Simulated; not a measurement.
**Si: response to strain**

The parent structure is Si (space group Ia-3, No. 206; a = 6.659 Å). Axes: x, y, z lie along the cube axes.

Strains are applied to the cell and any free atomic positions relax; under stress the whole cell relaxes.

Computed with PBE (PAW; 420 eV plane waves; spin-orbit coupling left out).

Candidates:
(a) uniaxial strain ε_yy = −5.15 %
(b) uniaxial stress, 2 GPa compression along x
(c) isotropic strain −2.30 %
(d) isotropic strain +1.47 %
(e) isotropic strain +2.83 %

Notes on the quantities. energy relative to the base: free energy F.

Q: Order them by energy relative to the base, lowest first.

A: (b) uniaxial stress, 2 GPa compression along x (+1.5 meV/atom), (d) isotropic strain +1.47 % (+8.9 meV/atom), (c) isotropic strain −2.30 % (+25 meV/atom), (a) uniaxial strain ε_yy = −5.15 % (+27 meV/atom), (e) isotropic strain +2.83 % (+32 meV/atom)

Stability under load was not tested beyond the relaxation. This is not the structure that Si has at room temperature and ambient pressure.
